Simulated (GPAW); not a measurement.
A user runs GPAW on Y (P6_3/mmc, 2 atoms in the cell) and asks whether the run is sound. The aim is a self-consistent single point with DFT PBE, plane waves, GPAW PAW datasets PBE (gpaw-data 1.0.1).

Cell that was meant: a = 3.5515 Å, b = 3.5515 Å, c = 5.7322 Å, α = 90.00°, β = 90.00°, γ = 120.00°.

Part of the input:

```python
            occupations={'name': 'methfessel-paxton', 'width': 0.1, 'order': 1},
            nbands=-8,
            symmetry={'symmorphic': False, 'tolerance': 0.0005},
            charge=-1,
            maxiter=100)

atoms.calc = calc
```

Log, with long lists cut:

```
Input parameters:
  charge: -1
  kpts: [9 9 5]
  maxiter: 100
  mode: {ecut: 550.0,
         name: pw}
  nbands: -8
   [... lines left out ...]
   1 Y      1.775755    1.025230    4.299136    ( 0.0000,  0.0000,  1.0000)

Unit cell:
           periodic     x           y           z      points  spacing
  1. axis:    yes    3.551506    0.000000    0.000000    20     0.1538
  2. axis:    yes   -1.775753    3.075694    0.000000    20     0.1538
  3. axis:    yes    0.000000    0.000000    5.732181    32     0.1791

  Lengths:   3.551506   3.551506   5.732181
  Angles:   90.000000  90.000000 120.000003

Effective grid spacing dv^(1/3) = 0.1698
     iter     time        total  log10-change:  magmom
                         energy   eigst   dens
iter:   1 --:--:--    -2.887902                   +1.9929
iter:   2 --:--:--    -2.942134   -1.70  -1.27    +1.0950
iter:   3 --:--:--    -2.577821   -0.75  -1.29    +0.4303
iter:   4 --:--:--    -2.587885   -1.98  -1.99    +0.3368
iter:   5 --:--:--    -2.544143   -1.63  -1.97    +0.1906
iter:   6 --:--:--    -2.528627   -2.66  -1.87    +0.1736
iter:   7 --:--:--    -2.528886   -3.53  -2.92    +0.1765
iter:   8 --:--:--    -2.529030c  -4.52  -2.84    +0.1487
iter:   9 --:--:--    -2.528822c  -4.00  -2.77    +0.0471
iter:  10 --:--:--    -2.528827c  -4.64  -3.42    +0.0121
iter:  11 --:--:--    -2.528831c  -5.54  -3.66    -0.0007
iter:  12 --:--:--    -2.528837c  -6.41  -3.73    -0.0016
iter:  13 --:--:--    -2.528828c  -5.84  -3.79    -0.0022
iter:  14 --:--:--    -2.528828c  -7.06  -4.97c   -0.0019
iter:  15 --:--:--    -2.528828c  -8.48c -4.91c   -0.0013
Converged after 15 iterations.

Dipole moment: (0.000000, 0.000000, 0.000000) |e|*Ang

Total magnetic moment: (0.000000, 0.000000, -0.001341)
Local magnetic moments:
   0 Y  ( 0.000000,  0.000000, -0.000221)
   1 Y  ( 0.000000,  0.000000, -0.000221)

Energy contributions relative to reference atoms: (reference = -184182.767865)

Kinetic:        +38.683733
Potential:      -18.699634
External:        +0.000000
XC:             -22.123698
Entropy (-ST):   -0.002748
Local:           -0.387397
SIC:             +0.000000
--------------------------
Free energy:     -2.529744
Extrapolated:    -2.528828

Spin contamination: 0.000000 electrons
Showing only first 2 kpts
                      Up                     Down
 Kpt  Band  Eigenvalues  Occupancy  Eigenvalues  Occupancy
   [... lines left out ...]

Fermi level: 6.85423

No gap
No difference between direct/indirect transitions
Energy (eV): -2.528828

Forces in eV/Ang:
  0 Y     0.00000    0.00000    0.00000
  1 Y    -0.00000    0.00000    0.00000

Stress tensor:
    -0.159377    -0.000000     0.000000
    -0.000000    -0.159377     0.000000
     0.000000     0.000000    -0.138262
Stress (GPa, Voigt): [-25.535 -25.535 -22.152   0.      0.     -0.   ]
```

**Question.** Is this run sound? If not, what is wrong?

**Answer.** The run is not sound. The fault is an unintended net charge. A charged periodic cell changes the electron count and is neutralised by a uniform background, so energy, forces and pressure belong to another system. To fix it, remove the charge. The run converged in 15 iterations without an error; against the sound input the pressure goes from 2.18 to 24.41 GPa and the size of the net moment goes from 0.43 to 0.00 μB/atom.

The sound input it was made from differs as follows (other fixes are possible):
```diff
-            charge=-1,
```

With that input, the run converged in 15 iterations: free energy E − TS (from the program's reference atoms) -9.3724 eV; Fermi level (on the code's own zero) 6.88 eV; pressure 2.18 GPa; size of the cell's spin moment 0.87 μB; site moments (μB, in the program's spheres or projections) Y 0.15, Y 0.15 (DFT PBE, plane waves, GPAW PAW datasets PBE (gpaw-data 1.0.1)).

On the sound input: the starting cell comes from a database of computed structures (which also holds hypothetical and non-ambient phases and stackings), without a prior relaxation at this level. Its lattice was rescaled by a random factor within 2.5 % of one. The run was started ferromagnetic and kept a moment of 0.43 μB/atom, though real yttrium metal is paramagnetic, with no ordered moment. This moment was not checked against a denser k-mesh than 9 × 9 × 5 or a non-magnetic start, so neither it nor its loss on charging should be taken as a property of yttrium.
